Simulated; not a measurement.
Take Mo in the bcc (W type) structure (space group Im-3m, No. 229; a = 3.161 Å) as the base.

Structures relaxed with PBE/PAW, no SOC.

Base:

Simulated powder pattern, Cu Kα1, λ = 1.54056 Å (kinematic, ideal powder, no thermal factors, no anomalous dispersion; the 8 strongest lines at most, above 2 %, up to 2θ = 90°):

```json
[
 {"2θ (°)": "40.32", "I/Imax (%)": "100", "hkl": "(110)"},
 {"2θ (°)": "58.34", "I/Imax (%)": "16", "hkl": "(200)"},
 {"2θ (°)": "73.30", "I/Imax (%)": "33", "hkl": "(211)"},
 {"2θ (°)": "87.15", "I/Imax (%)": "11", "hkl": "(220)"}
]
```

After one change:

Simulated powder pattern, Cu Kα1, λ = 1.54056 Å (kinematic, ideal powder, no thermal factors, no anomalous dispersion; the 12 strongest lines at most, above 2 %, up to 2θ = 90°):

```json
[
 {"2θ (°)": "42.21", "I/Imax (%)": "100"},
 {"2θ (°)": "61.22", "I/Imax (%)": "16"},
 {"2θ (°)": "77.16", "I/Imax (%)": "33"}
]
```

Question: Name the change that was made.
A. P = 9 GPa
B. P = 45 GPa
C. P = −1 GPa
D. P = 4.2 GPa

Answer: B, P = 45 GPa. Its volume per atom is 13.85 Å³ against 15.79 Å³, and its space group is Im-3m (No. 229).

Relaxations keep the symmetry of their start, so a distortion to a lower symmetry or another phase is not found. Real molybdenum is still bcc at this pressure.
